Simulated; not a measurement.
The slab is beta-cristobalite SiO2(111) with single silanols, 2x2 cell, lowest Si atoms H-capped and held; cell 10.3 x 10.3 Å at 60°; in-plane lattice constant set by hand; about 7 Å thick over the host's atoms, 24 atoms held. Calculation: PBE-D3(BJ) (plane waves to 420 eV, PAW). k mesh 1 x 1 x 1. Some slab states were started with spin and the others were run without it. No Hubbard U. A thicker slab, a larger cell or a denser mesh can move such energies by a tenth of an eV or more. All energies are electronic energies at 0 K, without vibrations. Each state was relaxed from one prepared geometry.

One MoCl5 a cell is brought to beta-cristobalite SiO2(111) with single silanols. Relaxed result near the molecule:

| atom | x (Å) | y (Å) | z (Å) |
|---|---|---|---|
| H(49) | 10.054 | 0.229 | 9.803 |
| O(50) | 7.447 | 4.260 | 9.321 |
| H(51) | 6.597 | 4.565 | 9.693 |
| O(52) | 12.993 | 4.287 | 9.233 |
| H(53) | 12.309 | 3.797 | 9.727 |
| H(55) | 9.193 | 8.511 | 9.512 |
| Mo(a0) | 8.621 | 3.692 | 11.186 |
| Cl(a1) | 6.854 | 4.755 | 12.233 |
| Cl(a2) | 9.641 | 3.194 | 13.124 |
| Cl(a3) | 10.352 | 2.643 | 9.911 |
| Cl(a4) | 9.670 | 5.662 | 10.727 |
| Cl(a5) | 7.447 | 1.763 | 10.912 |

**Question.** What is the adsorption energy against the free MoCl5 and the slab before, and how much of it is dispersion?

**Answer.** -0.97 eV (negative: bound); the D3 term gives -0.69 eV of it, the free MoCl5 being spin-polarised. Bonds to the surface: O(50)-Mo(a0) 2.28 Å.

Here MoCl5 is the monomer. The cristobalite slab is an idealised model of a hydroxylated silica surface, not a relaxed bulk phase.
